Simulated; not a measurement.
Start of a relaxation of wurtzite InN, (11-20) cell, strained to CdO (held in plane at the lattice of CdO):

```xyz
8
Lattice="6.3566 0.0000 0.0000 0.0000 5.7966 0.0000 0.0000 0.0000 3.5267" Properties=species:S:1:pos:R:3 pbc="T T T"
In     0.0000     0.0000     0.0000
N      0.0000     2.1795     0.0000
In     4.2377     2.8983     0.0000
N      4.2377     5.0778     0.0000
In     3.1783     0.0000     1.7633
N      3.1783     2.1795     1.7633
In     1.0594     2.8983     1.7633
N      1.0594     5.0778     1.7633
```

Method: PBE (plane waves to 420 eV, PAW). Scalar-relativistic, without spin–orbit coupling. Its k-point mesh 5×5×9, Fermi–Dirac width 0.01 eV.

Held fixed: cell quantities a, b, angles; free forces relaxed under 0.01 eV/Å.

Problem. What does it relax into, and how much energy is released?

Solution. The energy falls by 0.026 eV, and the end has space group Cmc2_1, which the start had and the run cannot lower.

```xyz
8
Lattice="6.3566 0.0000 0.0000 0.0000 5.7966 0.0000 0.0000 0.0000 3.5391" Properties=species:S:1:pos:R:3 pbc="T T T"
In    -0.0095    -0.0108     0.0000
N     -0.0214     2.1903     0.0000
In     4.2472     2.8875     0.0000
N      4.2592     5.0886     0.0000
In     3.1688    -0.0108     1.7695
N      3.1568     2.1903     1.7695
In     1.0689     2.8875     1.7695
N      1.0809     5.0886     1.7695
```
